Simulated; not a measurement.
The reference is WS₂ in the 2H-MoS2 type structure (space group P6_3/mmc, No. 194; a = 3.1148 Å, c = 11.7731 Å; layered, stacked along the Cartesian z axis).

Perturbation: a hydrostatic pressure of 9 GPa.

Levels (PAW): PBEsol-D3(BJ) (420 eV, no spin-orbit coupling); r2SCAN (500 eV, no spin-orbit coupling).

The geometry is relaxed with PBEsol-D3(BJ).

| Quantity | Value |
|---|---|
| PBEsol-D3(BJ) band gap | 0.26 eV |
| PBEsol-D3(BJ) smallest direct gap | 1.59 eV |
| PBEsol-D3(BJ) width of the top valence band | 2.30 eV |

With r2SCAN at the same geometry, the band gap grows by 0.145 eV (0.26 eV → 0.41 eV); the smallest direct gap goes up by 0.28 eV (1.59 eV → 1.87 eV); the width of the top valence band goes up by 0.10 eV (2.30 eV → 2.40 eV).

Single points use the geometry relaxed with PBEsol-D3(BJ). Their cutoffs differ, which shifts pressures a little. With W present, leaving out spin-orbit coupling can change the band edges. Load acts through the strain it causes; cell and atoms are relaxed under it. Stability against distortions was not tested. No other phases were tried under pressure. A zero or small gap of WS2 under pressure 9 GPa can be the functional's error rather than a property of the material.
